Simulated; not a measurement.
Consider GaN in the zinc blende structure (space group F-43m, No. 216; a = 4.549 Å). Axes: x, y, z lie along the cube axes.

All numbers come from PBE/PAW, spin-orbit coupling left out, earlier PAW set.

A first run, uniaxial strain ε_zz = −1.02 %, gives secant values C11 ≈ 260 GPa and C12 ≈ 140 GPa from its stress. A second run applies isotropic strain −2.10 %.

Question: What does linear elasticity predict for the bulk modulus −ΔP/(ΔV/V₀) in the second run, and what does the run give?

Answer: Linear elasticity: (C11 + 2 C12)/3 = 180 GPa. The run gives 200 GPa; any difference comes from nonlinear terms at these strains and numerical noise.

Whether these cells are dynamically stable was not tested. This is not the structure that GaN has at room temperature and ambient pressure.
